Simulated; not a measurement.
Step 1 of the relaxation of Pd vacancy in fcc Pd, charge 0: positions (Å) and forces (eV/Å). Computed with PBE, PAW (plane waves to 420 eV). 6×6×6 shifted k-points, no spin polarisation. The relaxation began from host sites. No random moves were made, so the site's symmetry is held.

```
31
Lattice="7.8874 0.0000 0.0000 0.0000 7.8874 0.0000 0.0000 0.0000 7.8874" Properties=species:S:1:pos:R:3:forces:R:3 pbc="T T T"
Pd     0.0000     1.9718     1.9718    0.0000   -0.2358   -0.2358
Pd     1.9718     0.0000     1.9718   -0.2358    0.0000   -0.2358
Pd     1.9718     1.9718     0.0000   -0.2358   -0.2358    0.0000
Pd     0.0000     0.0000     3.9437    0.0000    0.0000    0.0000
Pd     0.0000     1.9718     5.9155    0.0000   -0.2358    0.2358
Pd     1.9718     0.0000     5.9155   -0.2358    0.0000    0.2358
Pd     1.9718     1.9718     3.9437   -0.0428   -0.0428    0.0000
Pd     0.0000     3.9437     0.0000    0.0000    0.0000    0.0000
Pd     0.0000     5.9155     1.9718    0.0000    0.2358   -0.2358
Pd     1.9718     3.9437     1.9718   -0.0428    0.0000   -0.0428
Pd     1.9718     5.9155     0.0000   -0.2358    0.2358    0.0000
Pd     0.0000     3.9437     3.9437    0.0000    0.0000    0.0000
Pd     0.0000     5.9155     5.9155    0.0000    0.2358    0.2358
Pd     1.9718     3.9437     5.9155   -0.0428    0.0000    0.0428
Pd     1.9718     5.9155     3.9437   -0.0428    0.0428    0.0000
Pd     3.9437     0.0000     0.0000    0.0000    0.0000    0.0000
Pd     3.9437     1.9718     1.9718    0.0000   -0.0428   -0.0428
Pd     5.9155     0.0000     1.9718    0.2358    0.0000   -0.2358
Pd     5.9155     1.9718     0.0000    0.2358   -0.2358    0.0000
Pd     3.9437     0.0000     3.9437    0.0000    0.0000    0.0000
Pd     3.9437     1.9718     5.9155    0.0000   -0.0428    0.0428
Pd     5.9155     0.0000     5.9155    0.2358    0.0000    0.2358
Pd     5.9155     1.9718     3.9437    0.0428   -0.0428    0.0000
Pd     3.9437     3.9437     0.0000    0.0000    0.0000    0.0000
Pd     3.9437     5.9155     1.9718    0.0000    0.0428   -0.0428
Pd     5.9155     3.9437     1.9718    0.0428    0.0000   -0.0428
Pd     5.9155     5.9155     0.0000    0.2358    0.2358    0.0000
Pd     3.9437     3.9437     3.9437    0.0000    0.0000    0.0000
Pd     3.9437     5.9155     5.9155    0.0000    0.0428    0.0428
Pd     5.9155     3.9437     5.9155    0.0428    0.0000    0.0428
Pd     5.9155     5.9155     3.9437    0.0428    0.0428    0.0000
```

The cell's energy here lies 0.11 eV above the relaxed end, reached after 3 steps.
